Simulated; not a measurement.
We consider L1₀ (CuAu-type) TiAl, described by LDA (PAW).

Numerical settings: plane-wave cutoff 520 eV, 22×22×16 k mesh (along the axes of the cell as run), Fermi–Dirac smearing 0.04 eV (set by the program), no spin polarisation, scalar-relativistic PAW data made under PBE.

Computed at the level's own relaxed cell.

Elastic tensor (GPa, Voigt notation, ions relaxed; axes of the primitive tetragonal cell, whose a and b run along the basal face diagonals of the face-centred tetragonal cell):

```
  209.0    74.7    98.8     0.0     0.0     0.0
   74.7   209.0    98.8     0.0     0.0     0.0
   98.8    98.8   182.4     0.0     0.0     0.0
    0.0     0.0     0.0   125.4     0.0     0.0
    0.0     0.0     0.0     0.0   125.4     0.0
    0.0     0.0     0.0     0.0     0.0    38.8
```

Task: Work out the Voigt, Reuss and Hill averages of the bulk and shear moduli, Young's modulus and Poisson's ratio from the printed constants.

Result: K_V = [C11 + C22 + C33 + 2(C12 + C13 + C23)]/9 = [600.4 + 2 × 272.3]/9 = 127.2 GPa. G_V = [600.4 − 272.3 + 3 × 289.6]/15 = 79.8 GPa. From the compliances S = C⁻¹, K_R = 127.2 and G_R = 62.3 GPa. Hill means: K = 127.2, G = 71.0 GPa. E = 9KG/(3K + G) = 180 GPa, ν = (3K − 2G)/(6K + 2G) = 0.26, K/G = 1.79.

Measured, for comparison: elastic constant C11 187 GPa, elastic constant C12 75 GPa, elastic constant C44 109 GPa, elastic constant C33 183 GPa, elastic constant C13 75 GPa, elastic constant C66 81 GPa (0 K, extrapolated to 0 K, Ti-56 at.% Al crystal; axes of the face-centred tetragonal cell; as tabulated in Qi et al. (2023), arXiv:2305.11825). C33, C13 and C44 are the same in both sets of axes and can be compared directly: computed less measured, C44 is +15 % and C13 +32 %, while C33 nearly agrees. C11, C12 and C66 change with the turn about c, so the printed tensor must be rotated before they are compared.

The program is a first-principles code.
